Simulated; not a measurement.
# A computed series for BeTe: response to strain

The parent structure is BeTe in the zinc blende structure (space group F-43m, No. 216; a = 5.664 Å). Axes: x, y, z lie along the cube axes.

Strains are applied to the cell and any free atomic positions relax; under biaxial strain the out-of-plane vector relaxes too.

All numbers come from an electronic-structure code, PBE, PAW, cutoff 420 eV, scalar-relativistic without spin-orbit coupling.

Candidates:
(a) biaxial strain −1.67 %, plane normal [111], relaxed out of plane
(b) biaxial strain +2.08 %, plane normal [111], relaxed out of plane
(c) biaxial strain −0.42 %, plane normal [111], relaxed out of plane

Q: Order them by out-of-plane strain, lowest first.

A: (b) biaxial strain +2.08 %, plane normal [111], relaxed out of plane (-0.77 %), (c) biaxial strain −0.42 %, plane normal [111], relaxed out of plane (+0.16 %), (a) biaxial strain −1.67 %, plane normal [111], relaxed out of plane (+0.66 %)

No phonon test of stability was made.
